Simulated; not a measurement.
Start from Co in the hcp (Mg type) structure (space group P6_3/mmc, No. 194; a = 2.494 Å, c = 4.037 Å; ferromagnetic; relaxed with 0.1 eV smearing). Axes: x lies along a and z along c of the hexagonal cell.

Computed with PBE, spin-orbit coupling left out.

Strains are applied to the cell and any free atomic positions relax; under biaxial strain the out-of-plane vector relaxes too.

One change was made to it. Results:

The pressure (mean of the normal stresses, compression positive) goes from zero to -5.2 GPa; the magnetic state stays ferromagnetic.

**Question.** Which of these changes matches the shifts?
(A) uniaxial strain ε_yy = −4.00 %
(B) uniaxial strain ε_yy = −2.00 %
(C) biaxial strain +1.91 %, plane normal [001], relaxed out of plane
(D) biaxial strain +1.66 %, plane normal [001], relaxed out of plane

**Answer.** C, biaxial strain +1.91 %, plane normal [001], relaxed out of plane. For comparison, the pressure in the other runs: uniaxial strain ε_yy = −2.00 % gives 4.6 GPa; biaxial strain +1.66 %, plane normal [001], relaxed out of plane gives -4.6 GPa; uniaxial strain ε_yy = −4.00 % gives 9.9 GPa.

The magnetic state is the one reached from the starting moments; the real material's order can differ, and small cells can't hold many antiferromagnetic ones. No phonon test of stability was made.
